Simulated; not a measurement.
N on the 1x1 (10-10) surface of wurtzite AlN (cut with top plane Al + N), one in a 2x1 cell, energies for each (31.4 Å²). Energies are against ½ N2(g), without zero-point or thermal terms; each row is named by its start (#2, #3: further inequivalent places of a kind).

Host crystal: wurtzite AlN, with a band gap (PBE, scalar-relativistic without spin-orbit coupling).

Calculation: PBE (plane waves to 420 eV, PAW).

Set-up: 33 atoms, 8.9 Å thick at the start under the adsorbate (thin: gaps and levels are the slab's own); mesh 3x4x1; 0.01 eV smearing; dipole correction on; 16 atoms held, the rest relaxed; each run with such symmetry as its start has; spin-polarised, no spin-orbit, no U, no dispersion correction.

A negative adsorption energy means that the adsorbate is more stable on the surface than in its reference. Starts that drift may end in the same place. Heights count from the host atoms within 0.3 Å of the top one.

```tsv
starting site	E_ads (eV)	height (Å)	nearest host atom (Å)	bonded to	change of the vacuum step (eV)	lateral drift (Å)	moment (μB)
top N (the adsorbate paired with a surface N atom)	2.50	1.36	N 1.47	Al + N	1.53	0.6	1.0
top Al	4.27	1.99	Al 1.95	Al	1.32	0.6	3.0
top Al #2	5.03	1.23	N 2.06	3 Al	0.78	1.2	1.0
hollow Al-Al-N-N (the adsorbate paired with a surface N atom)	2.50	1.36	N 1.47	Al + N	1.54	1.4	1.0
hollow beside Al (the adsorbate paired with a surface N atom)	2.45	1.06	N 1.45	Al + N	1.07	0.8	1.0
bridge Al-Al-Al-N (span 3.1 Å)	3.80	1.39	Al 1.98	2 Al	0.62	1.2	3.0
```
